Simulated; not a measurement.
Model: Si(100) 2x1 dimer surface, one row of 4 dimers, 5 layers, bottom layer H-capped and fixed, every top atom capped by H; cell 7.7 x 15.3 Å; two neighbouring H replaced by OH; about 5 Å thick over the host's atoms, 24 atoms held; the lower dihydride is canted and the layers over it are shifted sideways by a few tenths of an Å, alike in all states. The numbers are results of PBE-D3(BJ) (plane waves to 420 eV, PAW), not measurements. Sampling: 2x1x1 k points. The slab states were run without spin polarisation. A thicker slab, a larger cell or a denser mesh can move such energies by a tenth of an eV or more. All energies are electronic energies at 0 K, without vibrations. Each state was relaxed from one prepared geometry.

End state of this step: H2O attacks the fragment of BCl3 (once exchanged) and HCl forms. Atoms near the product:

| atom | x (Å) | y (Å) | z (Å) |
|---|---|---|---|
| Si(32) | 1.691 | 8.316 | 7.635 |
| Si(34) | 4.125 | 8.313 | 7.561 |
| H(60) | 1.123 | 12.137 | 9.014 |
| H(61) | 4.638 | 12.123 | 9.011 |
| O(62) | 4.976 | 8.322 | 9.020 |
| O(64) | 1.228 | 8.332 | 9.258 |
| H(65) | 0.292 | 8.224 | 9.517 |
| B(a0) | 4.895 | 7.653 | 10.189 |
| Cl(a2) | 6.296 | 7.808 | 11.309 |
| Cl(a3) | 2.798 | 10.160 | 11.086 |
| O(b0) | 3.849 | 6.838 | 10.494 |
| H(b1) | 2.060 | 9.339 | 10.344 |
| H(b2) | 3.914 | 6.434 | 11.372 |

What energy does it take to move HCl into the gas, one a cell, with the surface relaxed behind it, and what are its closest contacts before it leaves?

0.44 eV. Its closest contacts to the rest of the cell: H(b1)...O(64) 1.70 Å, H(b1)...H(65) 2.25 Å, H(b1)...Si(32) 2.92 Å.
